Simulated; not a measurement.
Consider the following.

```xyz
2
Lattice="3.7595 0.0000 0.0000 -1.8797 3.2558 0.0000 0.0000 0.0000 6.0484" Properties=species:S:1:pos:R:3 pbc="T T T"
Na     0.0000     2.1705     1.5121
Na     1.8797     1.0853     4.5363
```

Level of theory: PBE, DFPT electron-phonon coupling, linearised Boltzmann equation (plane waves, PAW, scalar-relativistic). Condition of this run: functional PBE. How the cell was made: relaxed with this functional, without spin-orbit coupling.

**Question.** Estimate the phonon-limited resistivity at 273 K, by direction if it differs.

**Answer.** 3.5 (x), 3.5 (y), 3.4 (z) μΩ·cm.

**Question.** How long is the mean free path there?

**Answer.** 41 nm, weighted by the current that each state carries. Wires not much wider than this gain resistivity from their walls.

A metal at this level (no band gap). Only scattering by harmonic phonons is included (no impurities, grain boundaries, electron-electron scattering or thermal expansion). Spin-orbit coupling is left out. Halving the electron mesh (28x28x16) moves the resistivity by up to 8 % at 273 K, the mean free path by up to 2 %. Smearing 0.20 eV; phonons on a 4x4x3 q mesh, which this run doesn't test.

Na (P6_3/mmc) is not the form stable at room temperature and pressure; it is a metastable, high-pressure, high- or low-temperature or hypothetical form.
